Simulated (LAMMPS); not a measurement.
Consider a periodic row of edge dislocations in Au (fcc), 140 Å apart on the (111) plane, under a shear stress of 200 MPa at 300 K (17460 atoms) in molecular dynamics.

Computed with classical MD, pair style eam, the elements' _u3.eam files (universal-3 set of Foiles, Baskes and Daw); code LAMMPS.

| Item | Result |
|---|---|
| dislocation speed | 760 ± 8 m/s |
| drag coefficient τ b / v | 7.6e-5 Pa s |
| cost | roughly 15 core-minutes |

Potential: the _u3.eam files of the LAMMPS distribution; the Cu file's header cites Foiles et al, Phys Rev B, 33, 7983 (1986).

Errors shown are sampling errors alone.

```tsv
t (ps)	shift of top against bottom (Å)
2.000	0.103
4.000	0.544
6.000	0.960
8.000	1.12
10.00	1.39
12.00	1.56
14.00	1.88
16.00	2.27
18.00	2.71
20.00	3.13
22.00	3.43
24.00	3.70
26.00	3.88
28.00	4.16
30.00	4.45
32.00	4.81
34.00	5.22
36.00	5.61
38.00	5.88
40.00	6.06
42.00	6.32
44.00	6.64
46.00	7.02
48.00	7.49
50.00	7.84
52.00	8.09
54.00	8.33
56.00	8.56
58.00	8.85
60.00	9.22
62.00	9.67
64.00	10.0
66.00	10.3
68.00	10.5
70.00	10.7
72.00	11.0
74.00	11.4
76.00	11.8
78.00	12.2
80.00	12.6
82.00	12.8
84.00	13.0
86.00	13.2
88.00	13.6
90.00	13.9
92.00	14.4
94.00	14.7
96.00	14.9
98.00	15.2
100.0	15.5
```
